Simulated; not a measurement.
NiAs-type NiAs was calculated with rVV10 (plane waves, PAW).

Numerical settings: plane-wave cutoff 520 eV, 18×18×12 k mesh (along the axes of the cell as run), Fermi–Dirac smearing 0.05 eV, no spin polarisation, scalar-relativistic PAW data made under PBE.

Energies at three volumes about the minimum:

```
V (Å³/atom)  E − E_lowest (meV/atom)
-----------  -----------------------
14.717                          2.40
15.018                          0.00
15.318                          2.17
```

### Question
Fit a parabola by hand: where is the minimum, and what is the bulk modulus?

### Answer
Slopes: (0.00 − 2.40)/(15.018 − 14.717) = -7.973 and (2.17 − 0.00)/(15.318 − 15.018) = 7.233 meV/Å³. Curvature E″ = 2 × (7.233 − (-7.973))/(15.318 − 14.717) = 50.602 meV/Å⁶. From the middle of the first interval, the slope vanishes at V0 = 14.8675 − (-7.973)/50.602 = 15.025 Å³/atom. B = V0 E″ = 15.025 × 50.602 meV/Å³ × 0.1602 GPa per meV/Å³ = 122 GPa. The full Birch–Murnaghan fit to all volumes gives V0 = 15.019 Å³/atom and B0 = 122 GPa.

Shape and atoms are relaxed at each volume.

Note: the bulk modulus comes from volumes at which shape and atoms were relaxed.
